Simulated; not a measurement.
## The (115) surface of silicon, from a spin-polarised start, 2 pairs of surface atoms bonded, H on all but both atoms of one pair (paired Si at depth 1.1 Å) (bottom of the slab: built like the top, H on every dangling bond, free)

Computed with PBE (plane waves to 420 eV, PAW).

Set-up: 58 atoms, 15.2 Å thick at the start with caps and adatoms; mesh 4x3x1; 0.025 eV smearing; dipole correction on; 8 atoms held, the rest relaxed; no symmetry held; spin-polarised from one start with parallel moments (other orders not tried), no spin-orbit, no U. The starting moment vanished. In PBE it is, or lies within 0.01 eV a 1x1 cell of, the lowest of the 2 structures of its composition computed so far; subsurface sites and larger cells were not tried.

| Quantity | Result |
|---|---|
| gap of the slab on its k-mesh | 0.73 eV |
| highest filled level below the top vacuum level | 4.94 eV |
| energy released by relaxation | 2.30 eV |
| magnetic moment of the cell | 0.00 μB |
| cost | around 110 core-minutes (rough) |
